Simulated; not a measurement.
Input:

```yaml
crystal:
  lattice:
    - [-1.36530, 2.58577, 2.58577]
    - [2.58577, -1.36530, 2.58577]
    - [2.58577, 2.58577, -1.36530]
  atoms:
    - { symbol: Tl, position: [0.00000, 0.00000, 0.00000] }
    - { symbol: Br, position: [0.50000, 0.50000, 0.50000] }
```

Method: PBEsol with spin-orbit coupling, rigid bands (plane waves, PAW). Condition of this run: uniaxial stress along [111] of 1 GPa (compression positive) (the target of the relaxation). Cell: cell and atoms relaxed with PBEsol, then loaded as said.

Task: Predict the hole conductivity mass (n e² τ/σ) at 300 K along the Cartesian axes x, y and z, and say whether holes are lighter along [111] or across it.

Result: 0.33 mₑ along each of x, y and z. The mass isn't isotropic: the conductivity tensor has positive off-diagonal terms, so holes are lighter along [111] and heavier across it.

Task: Predict the electron conductivity mass (n e² τ/σ) at 300 K, by direction if it differs.

Result: 0.29 mₑ.

Task: And the band gap?

Result: 0.85 eV at this level; semilocal functionals usually fall short of the measured gap.

Rigid bands, one relaxation time for all states, no polarons.
